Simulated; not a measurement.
(ZnSe)2/(CdSe)16 wurtzite (0001) superlattice on CdSe (ZnSe held in this type, which need not be the stable form)

A (0001) superlattice of 2 layers of ZnSe and 16 of CdSe (both in the wurtzite type), in-plane lattice that of CdSe; the cell holds Zn2Se18Cd16 (ZnSe held in this type, which need not be the stable form).

Level of theory: PBE (plane waves to 420 eV, PAW). Scalar-relativistic, without spin–orbit coupling; PBE gaps are too small against experiment. Its k-point mesh 6×6×1, Fermi–Dirac width 0.01 eV.

| Item | Result |
|---|---|
| period | 63.58 Å |
| in-plane lattice vector | 4.383 Å |
| strain of bulk ZnSe held on this lattice, in plane and along the normal | +8.28 %, then -4.21 % |
| PBE gap of the superlattice over the mesh and listed points off it | 0.50 eV |

```xyz
36
Lattice="4.3828 0.0000 0.0000 -2.1914 3.7956 0.0000 0.0000 0.0000 63.5835" Properties=species:S:1:pos:R:3 pbc="T T T"
Zn     0.0000     2.5304    -0.1291
Se     0.0000     2.5304     2.3655
Zn     2.1914     1.2652     3.0386
Se     2.1914     1.2652     5.5311
Cd     0.0000     2.5304     6.4162
Se     0.0000     2.5304     9.1020
Cd     2.1914     1.2652     9.9936
Se     2.1914     1.2652    12.6791
Cd     0.0000     2.5304    13.5703
Se     0.0000     2.5304    16.2560
Cd     2.1914     1.2652    17.1473
Se     2.1914     1.2652    19.8329
Cd     0.0000     2.5304    20.7243
Se     0.0000     2.5304    23.4100
Cd     2.1914     1.2652    24.3016
Se     2.1914     1.2652    26.9875
Cd     0.0000     2.5304    27.8792
Se     0.0000     2.5304    30.5652
Cd     2.1914     1.2652    31.4570
Se     2.1914     1.2652    34.1431
Cd     0.0000     2.5304    35.0349
Se     0.0000     2.5304    37.7210
Cd     2.1914     1.2652    38.6128
Se     2.1914     1.2652    41.2988
Cd     0.0000     2.5304    42.1905
Se     0.0000     2.5304    44.8765
Cd     2.1914     1.2652    45.7680
Se     2.1914     1.2652    48.4538
Cd     0.0000     2.5304    49.3452
Se     0.0000     2.5304    52.0310
Cd     2.1914     1.2652    52.9221
Se     2.1914     1.2652    55.6079
Cd     0.0000     2.5304    56.4985
Se     0.0000     2.5304    59.1842
Cd     2.1914     1.2652    60.0790
Se     2.1914     1.2652    62.7717
```
